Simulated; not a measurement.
## A computed series for KI: response to strain

The parent structure is KI in the rock salt structure (space group Fm-3m, No. 225; a = 7.0056 Å). Axes: x, y, z lie along the cube axes.

Strains are applied to the cell and any free atomic positions relax.

Computed with an electronic-structure code, PBEsol, PAW, cutoff 420 eV, without spin-orbit coupling.

Notes on the quantities. energy relative to the base: free energy F; pressure: mean of the normal stresses, compression positive.

| variant | electron mass | energy relative to the base | pressure | band gap | volume per atom |
|---|---|---|---|---|---|
| base | 0.32 mₑ (at Γ) | 0 meV/atom | 0.01 GPa | 3.87 eV | 42.98 Å³ |
| uniaxial strain ε_zz = −3.00 % | 0.33 mₑ along z, 0.31 mₑ across (at Γ) | [?] | [?] | [?] | 41.69 Å³ |
| uniaxial strain ε_zz = −2.50 % | 0.33 mₑ along z, 0.31 mₑ across (at Γ) | +2.9 meV/atom | 0.36 GPa | 3.92 eV | 41.90 Å³ |
| uniaxial strain ε_zz = −1.50 % | 0.32 mₑ (at Γ) | +1.0 meV/atom | 0.21 GPa | 3.90 eV | 42.33 Å³ |
| uniaxial strain ε_zz = −1.00 % | 0.32 mₑ (at Γ) | +0.4 meV/atom | 0.14 GPa | 3.89 eV | 42.55 Å³ |
| uniaxial strain ε_zz = −0.50 % | 0.32 mₑ (at Γ) | +0.1 meV/atom | 0.07 GPa | 3.88 eV | 42.76 Å³ |
| uniaxial strain ε_zz = +1.00 % | 0.32 mₑ (at Γ) | +0.4 meV/atom | -0.11 GPa | 3.85 eV | 43.41 Å³ |
| uniaxial strain ε_zz = +1.50 % | 0.32 mₑ (at Γ) | +0.8 meV/atom | -0.16 GPa | 3.84 eV | 43.62 Å³ |
| uniaxial strain ε_zz = +2.00 % | 0.32 mₑ (at Γ) | +1.4 meV/atom | -0.21 GPa | 3.83 eV | 43.84 Å³ |
| uniaxial strain ε_zz = +2.50 % | – | +2.2 meV/atom | -0.25 GPa | 3.82 eV | 44.05 Å³ |

### Question
Fill in the withheld entries from the trend.

### Answer

- uniaxial strain ε_zz = −3.00 %, energy relative to the base: +4.2 meV/atom
- uniaxial strain ε_zz = −3.00 %, pressure: 0.45 GPa
- uniaxial strain ε_zz = −3.00 %, band gap: 3.93 eV

With I present, leaving out spin-orbit coupling can change the band edges. Effective masses come from finite differences of ±0.01 Å⁻¹. No phonon test of stability was made.
